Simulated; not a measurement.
Input:

End structure of H on the unreconstructed (110) surface of CoAl (top plane Al + Co), one in a 1x1 cell, started at the site 'hollow Al-Al-Co':

```yaml
crystal:
  lattice:
    - [2.85195, 0.00000, 0.00000]
    - [0.00000, 4.03327, 0.00000]
    - [0.00000, 0.00000, 25.50000]
  atoms:
    - { symbol: Al, position: [0.00000, 0.50000, 0.37758] }
    - { symbol: Co, position: [0.50000, 0.00000, 0.38433] }
    - { symbol: Al, position: [0.00000, 0.00000, 0.46046] }
    - { symbol: Co, position: [0.50000, 0.50000, 0.46089] }
    - { symbol: Al, position: [0.00000, 0.49994, 0.53927] }
    - { symbol: Co, position: [0.50000, 0.99755, 0.53957] }
    - { symbol: Al, position: [0.00000, 0.02088, 0.62262] }
    - { symbol: Co, position: [0.50000, 0.51793, 0.61544] }
    - { symbol: H, position: [0.50000, 0.29839, 0.66520] }
```

Model: 9-atom slab, 6.2 Å thick at the start under the adsorbate (thin: gaps and levels are the slab's own), 10x8x1 mesh, Fermi-Dirac 0.1 eV, dipole correction, 4 atoms held, the rest relaxed; start symmetry kept, larger cells not searched; no spin, no spin-orbit, no U, no dispersion correction.

A negative energy means that adsorption releases energy.

What adsorption energy against ½ H2(g) does PBE run with an electronic-structure code give?

-0.46 eV

Estimate the work function of the top face that PBE returns for this input.

4.86 eV

What is the computed change of the work function (PBE)?

0.018 eV
